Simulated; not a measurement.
**Short convergence ladders for Br (Cmce, 4 atoms in the cell)**

```xyz
4
Lattice="2.2333 -3.3250 0.0000 2.2333 3.3250 0.0000 0.0000 0.0000 8.6938" Properties=species:S:1:pos:R:3 pbc="T T T"
Br     3.8457     0.0000     7.7288
Br     2.8541     0.0000     3.3819
Br     1.6124     0.0000     5.3119
Br     0.6209     0.0000     0.9650
```

Base method: PBE (plane waves, PAW).

Base settings: basis.ecutwfc = 30.9 Ry; kpoints.mp_grid.grid = 7 7 3; hamiltonian.xc = pbe; hamiltonian.pseudopotentials = {kind: paw} (the program's default PAW files); scf.occupations.method = fermi_dirac; scf.occupations.width = 0.0015 Ry.

**Zone-centre phonons against the cutoff**

In this ladder: scf.occupations.method = fixed; scf.occupations.width = default; phonons.method = dfpt; phonons.dielectric = true; phonons.rigid_motions = translations.

The mesh stays at the base's, so the ladder's end is converged at best in this setting alone.

Frequencies are those of the unrelaxed cell, without the LO-TO term of polar crystals.

Only quantities that move along the ladder and can be compared are tabulated.

ε∞ and Born charges come from denser meshes that the program picks itself.

| basis.ecutwfc | highest zone-centre frequency (cm⁻¹) | lowest optical frequency (cm⁻¹) | mean ε∞ |
|---|---|---|---|
| 15.4 Ry | 309.7 | -25.6 | 5.467 |
| 18.4 Ry | 308.7 | 26.9 | 5.496 |
| 21.7 Ry | 308.0 | 26.5 | 5.501 |
| 30.9 Ry | 308.4 | 26.1 | 5.503 |
| 37.1 Ry | 308.4 | 26.1 | 5.503 |

Coarsest basis.ecutwfc that holds the mean ε∞ within 0.02 of the last step, with all finer ones: 18.4 Ry; the step before is off by 0.036.

Coarsest basis.ecutwfc that holds the highest zone-centre frequency within 1 cm⁻¹ of the last step, with all finer ones: 18.4 Ry; the step before is off by 1.4 cm⁻¹.

Coarsest basis.ecutwfc that holds the lowest optical frequency within 10 cm⁻¹ of the last step, with all finer ones: 18.4 Ry; the step before is off by 52 cm⁻¹.

**The force threshold of a relaxation**

On Br (Cm, 4 atoms in the cell): one atom moved by 0.15 angstrom.

In this ladder: relax = atoms.

The mesh stays at the base's, so the ladder's end is converged at best in this setting alone.

Only quantities that move along the ladder and can be compared are tabulated.

```tsv
relax.f_tol	free energy less the last step's (meV/atom)	largest force left (eV/Å)	relaxation steps
0.2 eV/Å	0.47	0.0746	7
0.05 eV/Å	0.07	0.0226	9
0.02 eV/Å	0.00	0.0043	8
0.005 eV/Å	0.00	0.0041	9
0.001 eV/Å	0.00	0.0000	11
```

Coarsest relax.f_tol that holds the largest force left within 0.02 eV/Å of the last step, with all finer ones: 0.02 eV/Å; the step before is off by 0.023 eV/Å.

Coarsest relax.f_tol that holds the free energy within 0.1 meV/atom of the last step, with all finer ones: 0.05 eV/Å; the step before is off by 0.47 meV/atom.

On the base run: the starting cell has typed, rounded lattice constants, without a prior relaxation at this level. Its lattice was rescaled by up to half a per cent.

Keys are those of the program.
